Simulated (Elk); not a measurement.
## Converging the k-point mesh: Cr (P4/nmm, 2 atoms in the cell)

```
Cr
1.0
    2.87136     0.00000     0.00000
    0.00000     2.87136     0.00000
    0.00000     0.00000     2.87136
Cr
2
Cartesian
  0.00000   0.00000   0.05000
  1.43568   1.43568   1.43568
```
Moments meant for the start (each program seeds them in its own way; μB, in the order of the atoms Cr Cr): 1.5 -1.5.

Level of theory: PBE, all-electron FP-LAPW, Elk's shipped species files, APW+lo basis with extra local orbitals run with Elk.

Base settings: xctype = 20; spinpol = true; rgkmax = 7.5; swidth = 0.00367493 Ha; ngridk = 5 5 5; reducebf = 0.7; gmaxvr = 14 1/bohr; nxlo = 2; lorbcnd = true; rmtscf = 0.91.

The second cell is the first with its lattice scaled by 0.98.

Only quantities that move along the ladder and can be compared are tabulated.

The magnetic state is not the same in all runs (site moments differ, or a search went on to a lower state), so steps between rows are not convergence errors alone.

Core times come from one kind of shared machine, to one figure; runs under 30 s give none.

The starting cell has typed, rounded lattice constants, without a prior relaxation at this level. Its lattice was rescaled by up to half a per cent. One atom was moved a little off its site on purpose. The magnetic order is the one reached from the typed start; others were not searched systematically. Values depend on the basis (sphere radii, cutoffs, local orbitals), which need not be converged. Without a gap this mesh is coarse (it stands for a supercell whose shortest vector is 14 Å).

```csv
ngridk,free energy less the last step's (meV/atom),energy of the compressed cell less the first (meV/atom),core time / last (rough)
2 2 2,740.87,-0.83,–
3 3 3,16.32,46.06,–
4 4 4,-31.15,-3.06,–
5 5 5,9.95,21.19,–
6 6 6,-3.89,15.97,–
7 7 7,4.36,23.18,–
9 9 9,1.21,22.23,0.5
10 10 10,1.42,21.61,0.8
11 11 11,-0.74,20.91,0.7
12 12 12,-0.19,20.11,1
13 13 13,0.00,21.45,1
```

Coarsest ngridk that holds the free energy within 1 meV/atom of the last step, with all finer ones: 11 11 11; the step before is off by 1.4 meV/atom.

Coarsest ngridk that holds the energy of the compressed cell less the first within 2 meV/atom: not settled: the last two steps still differ by 1.3 meV/atom, over half the tolerance, so the ladder does not show it.
